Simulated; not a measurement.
The reference is FeB$_{4}$ (space group Pnnm, No. 58).

```
CELL_PARAMETERS angstrom
      4.46513     0.00000     0.00000
      0.00000     5.26065     0.00000
      0.00000     0.00000     2.98871
ATOMIC_POSITIONS crystal
  Fe 0.50000 0.00000 0.00000
  Fe 0.00000 0.50000 0.50000
  B  0.16169 0.87350 0.50000
  B  0.83831 0.12650 0.50000
  B  0.66169 0.62650 0.00000
  B  0.33831 0.37350 0.00000
  B  0.74957 0.81250 0.50000
  B  0.25043 0.18750 0.50000
  B  0.24957 0.68750 0.00000
  B  0.75043 0.31250 0.00000
```

Calculations: DFT with PBEsol, PAW potentials and a 420 eV plane-wave cutoff, scalar-relativistic without spin-orbit coupling.

One change was made to it. Results:

```csv
quantity,base,after
density,4.69 g/cm³,4.70 g/cm³
shortest interatomic distance,169.9 pm,169.8 pm
band gap,zero,zero
```

What was done to the base?
A) P = 0.7 GPa
B) P = 5 GPa
C) P = −2 GPa
D) P = 10 GPa

A, P = 0.7 GPa. For comparison, the density in the other runs: P = −2 GPa gives 4.65 g/cm³; P = 5 GPa gives 4.77 g/cm³; P = 10 GPa gives 4.85 g/cm³.

The k-mesh was thinned below the usual density for a cell of low symmetry. Relaxations can't break the symmetry they start with, and stability was not tested. In one run the seeded moments were lost during the SCF. No spin polarisation for FeB4.
